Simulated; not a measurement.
## Diamond-structure Si under [110] stress (symmetry lowered to Imma): band-edge transport data

Given:

```yaml
crystal:
  lattice:
    - [-0.01808, 2.70108, 2.72914]
    - [2.70108, -0.01808, 2.72914]
    - [2.68300, 2.68300, 0.00000]
  atoms:
    - { symbol: Si, position: [0.25091, 0.25091, 0.24909] }
    - { symbol: Si, position: [0.99909, 0.99909, 0.00091] }
```

Method: PBEsol with spin-orbit coupling, rigid bands (plane waves, PAW). Condition of this run: uniaxial stress along [110] of 2 GPa (compression positive) (the target of the relaxation). How the cell was made: cell and atoms relaxed with PBEsol, then loaded as said.

```json
{
  "band_gap": "0.33 eV",
  "electron conductivity mass (300 K, dilute)": "0.33 (x), 0.33 (y), 0.22 (z) mₑ",
  "hole conductivity mass (300 K, dilute)": "0.26 (x), 0.26 (y), 0.33 (z) mₑ",
  "effective density of states N_c (300 K)": "2.1e19 cm⁻³",
  "effective density of states N_v (300 K)": "7.6e18 cm⁻³",
  "density_of_states_mass_electrons": "0.89 mₑ",
  "density_of_states_mass_holes": "0.45 mₑ",
  "Seebeck coefficient, n-type 1e19 cm⁻³, 300 K": "-289 μV/K",
  "best n-type power factor at 300 K for τ = 10 fs (best of x, y and z; densities from 1e16 to 1e21 cm⁻³ tried, whether or not they can be reached)": "17.1 μW/(cm·K²) at 3e20 cm⁻³",
  "Seebeck coefficient, p-type 1e19 cm⁻³, 300 K": "242 μV/K",
  "best p-type power factor at 300 K for τ = 10 fs (best of x, y and z; densities from 1e16 to 1e21 cm⁻³ tried, whether or not they can be reached)": "15.1 μW/(cm·K²) at 3e20 cm⁻³"
}
```

Rigid bands; masses and Seebeck coefficients take one relaxation time τ for all states and one kind of carrier; polarons and phonon drag are left out. Here x, y and z are the cube axes, not the principal axes under this stress: holes conduct far better along [110] than along [1-10], which the values along x and y don't show.
